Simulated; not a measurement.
Functionals compared on CO on the 1x1 (111) surface of ScAl3 (cut with top plane 3 Al + Sc), one in a 1x1 cell, started at the site 'hollow Al-Al-Sc over Al at depth 2.5 Å', in the program (plane waves, PAW). The structure was relaxed with PBE; the other rows are single points on it, each with its references at the same level. Cutoff 420 eV (500 eV for r2SCAN).

Host crystal: ScAl3, a metal or without a clear band gap (PBE).

Slab: 18 atoms, 7.4 Å thick at the start under the adsorbate (thin: gaps and levels are the slab's own); k 6x6x1, smearing 0.1 eV, dipole-corrected; 8 atoms held, the rest relaxed; start symmetry kept, larger cells not searched; no spin, no spin-orbit, no U, no dispersion correction. At the end it is bonded to Sc. In PBE it is, or lies within 0.03 eV of, the lowest of the starts that converged. These notes are the PBE run's. Adsorption energies are against CO(g). A negative adsorption energy means that the adsorbate is more stable on the surface than in its reference.

```json
[
 {"functional": "PBE", "adsorption energy (eV)": "-1.06", "work function of the top face (eV)": "5.03", "change of the work function (eV)": "0.79", "rough cost of the single point": "–"},
 {"functional": "RPBE", "adsorption energy (eV)": "[?]", "work function of the top face (eV)": "[?]", "change of the work function (eV)": "[?]", "rough cost of the single point": "roughly 30 core-seconds"},
 {"functional": "r2SCAN", "adsorption energy (eV)": "-1.07", "work function of the top face (eV)": "5.12", "change of the work function (eV)": "0.80", "rough cost of the single point": "very roughly 70 core-seconds"}
]
```

Question: Some entries are withheld; supply them.

Answer: 
- RPBE, adsorption energy (eV): -0.82
- RPBE, work function of the top face (eV): 4.94
- RPBE, change of the work function (eV): 0.78

The program is a quantum-chemistry and plane-wave code.
